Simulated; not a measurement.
# HfO2: carrier doping

Take HfO2 (space group P4_2/nmc, No. 137) as the base.

```xyz
6
Lattice="3.6044 0.0000 0.0000 0.0000 3.6044 0.0000 0.0000 0.0000 5.2643" Properties=species:S:1:pos:R:3 pbc="T T T"
Hf     0.0000     0.0000     0.0000
Hf     1.8022     1.8022     2.6321
O      0.0000     1.8022     1.0173
O      0.0000     1.8022     3.6494
O      1.8022     0.0000     1.6149
O      1.8022     0.0000     4.2470
```

Carriers are added at fixed cell with a uniform background; the Fermi–Dirac width is that of 300 K.

Level of theory: PBE, PAW, 420 eV (no SOC).

Candidates:
(a) electrons 7.0×10^21 cm⁻³
(b) electrons 2.0×10^22 cm⁻³
(c) holes 1.0×10^22 cm⁻³

Before the change:

- Gap between the host's bands = 4.67 eV

Problem. Order them by gap between the host's bands, lowest first.

Solution. (b) electrons 2.0×10^22 cm⁻³ (3.51 eV), (c) holes 1.0×10^22 cm⁻³ (3.86 eV), (a) electrons 7.0×10^21 cm⁻³ (4.67 eV)

Carriers are added with a uniform compensating background; total energy and stress of such cells depend on the potential's zero and are not compared; many-body gap narrowing is missing at this level. With Hf present, leaving out spin-orbit coupling can change the band edges. No phonon test of stability was made. This is not the structure that HfO2 has at room temperature and ambient pressure.
